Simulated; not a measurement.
**GaP: response to strain**

The reference is GaP in the zinc blende structure (space group F-43m, No. 216).

```
GaP
1.0
    0.00000     2.75299     2.75299
    2.75299     0.00000     2.75299
    2.75299     2.75299     0.00000
Ga P
1 1
Cartesian
  0.00000   0.00000   0.00000
  1.37650   1.37650   1.37650
```

Cartesian axes are those of the cell as printed.

Strains are applied to the cell and any free atomic positions relax.

Computed with plane-wave PAW DFT at the PBE level (unnamed code 420 eV), no spin-orbit coupling.

Notes on the quantities. energy relative to the base: free energy F.

```csv
change,energy relative to the base,band gap,gap character
base,0 meV/atom,1.58 eV,direct at Γ
uniaxial strain ε_zz = −2.50 %,+5.2 meV/atom,1.37 eV,"indirect, Γ → Γ–M (87 % along)"
uniaxial strain ε_zz = −1.50 %,+1.9 meV/atom,1.48 eV,"indirect, Γ → Γ–M (87 % along)"
uniaxial strain ε_zz = −1.00 %,+0.8 meV/atom,1.53 eV,"indirect, Γ → Γ–M (87 % along)"
uniaxial strain ε_zz = +0.50 %,+0.2 meV/atom,1.53 eV,direct at Γ
uniaxial strain ε_zz = +1.00 %,+0.8 meV/atom,1.48 eV,direct at Γ
uniaxial strain ε_zz = +1.50 %,+1.8 meV/atom,1.43 eV,direct at Γ
uniaxial strain ε_zz = +2.00 %,+3.2 meV/atom,1.38 eV,direct at Γ
uniaxial strain ε_zz = +2.50 %,+5.0 meV/atom,1.33 eV,direct at Γ
uniaxial strain ε_zz = +3.00 %,[?],[?],direct at Γ
```

**Question.** What belongs in the blanks?

**Answer.** 
- uniaxial strain ε_zz = +3.00 %, energy relative to the base: +7.1 meV/atom
- uniaxial strain ε_zz = +3.00 %, band gap: 1.28 eV

Stability against distortions was not tested. The real GaP has an indirect gap at ambient pressure; PBE orders its close-lying valleys differently. Labels are those of the standard path for the cell's own space group.
